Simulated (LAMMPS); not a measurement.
MD from the crystal across the composition of HfO2 (fluorite) with a share x of Hf sites Gd and one O vacancy for every two Gd, which keeps the cell neutral; all at 1000 K and zero pressure. Values per atom thus also change because the cell holds fewer O atoms as x grows.

Method: classical MD, Buckingham potential of Lewis and Catlow, J. Phys. C 18, 1149 (1985), first set, used with rigid ions (no shells), PPPM sums, short-range terms cut at 10 Å, modified for these runs by an r^-4 repulsive force inside the short-range force's maximum; code LAMMPS.

```json
[
 {"x": "0.08", "volume": "11.576 ± 0.001 Å³/atom", "state": "crystal; no diffusion seen in 100 ps", "enthalpy": "-35.9903 ± 0.0008 eV/atom", "T (K)": "1000"},
 {"x": "0.16", "volume": "11.906 ± 0.002 Å³/atom", "state": "crystal by its cation lattice, which stays ordered; slow or partial motion within 100 ps", "enthalpy": "-35.270 ± 0.001 eV/atom", "T (K)": "1000"},
 {"x": "0.3", "volume": "12.542 ± 0.002 Å³/atom", "state": "crystal with O moved off the starting sites; no diffusion seen in 100 ps", "enthalpy": "-33.936 ± 0.001 eV/atom", "T (K)": "1000"}
]
```

Caution: the potential ionic pair potential lewis1985a is fitted to static crystal properties with a polarisable anion, which is rigid here.

Caution: the random arrangement on this lattice is imposed, and need not be a phase that exists in equilibrium.

Caution (rows 0.08; 0.3): a run this short can hold a crystal over, or a liquid under, the potential's own melting point, which these runs don't give.

Caution (row 0.16): enthalpy drifts during the constant-pressure average: a transition or slow ageing; fluctuation values are void.

States go by the mean squared displacement: a species diffuses where it passes 1.5 Å², still rises and gives D over 1e-6 cm²/s; a crystal has left its structure where atoms lie 0.35 Å off their sites on average or a cubic box changes its shape by 3 %, or the axial ratios of another lie 8 % off the starting cell's, which the potential's own relaxation can also do.

The ± values are statistical; the model's systematic error is not in them.
